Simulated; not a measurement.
Start from NiBr$_{2}$ (space group R-3m, No. 166; a = 3.642 Å, c = 18.340 Å (hexagonal axes); ferromagnetic; layered, stacked along the Cartesian z axis).

Level of theory: plane-wave PAW DFT at the r2SCAN+rVV10 level (unnamed code 500 eV), no spin-orbit coupling.

Base values:

Magnetic state: ferromagnetic
Largest site moment: 1.54 μB

It is then changed as follows: an antiferromagnetic order is set up in a 6-atom cell (cell doubled with q = (0, 1/2, 1/2) in the reciprocal basis of the base), and the cell is relaxed again. The moments stay antiparallel and cancel.

Starting cell:

```xyz
6
Lattice="-1.8208 3.1537 0.0000 -5.4624 -3.1537 0.0000 1.8208 1.0512 6.1134" Properties=species:S:1:pos:R:3 pbc="T T T"
Ni     0.0000     0.0000     0.0000
Ni    -3.6416     0.0000     0.0000
Br     0.0000     0.0000     4.6954
Br    -3.6416     0.0000     4.6954
Br    -3.6416    -2.1025     1.4179
Br    -1.8208     1.0512     1.4179
```

The run started spin-polarised and ended antiferromagnetic, with the two Ni moments opposite.

Task: Estimate the effect on the energy relative to the base.

Result: The energy goes up by 7 meV/atom.

Task: Estimate the effect on the gap character.

Result: The gap character (in this cell's own zone, which can be folded) comes out as indirect, Γ → Z.

Task: How does this affect the largest site moment?

Result: The largest site moment stays 1.54 μB.

Other magnetic orders, which the real material may have, were not ruled out. Stability against distortions was not tested. No Hubbard U is applied. The ferromagnetic base's gap joins edges of opposite spin (a spin-flip gap); the antiferromagnetic cell's joins edges of the same spin. Labels are those of the standard path for the antiferromagnetic cell with its spins counted, which is monoclinic: its Z lies in the layer plane, along the rows of parallel moments, and not along the stacking axis.
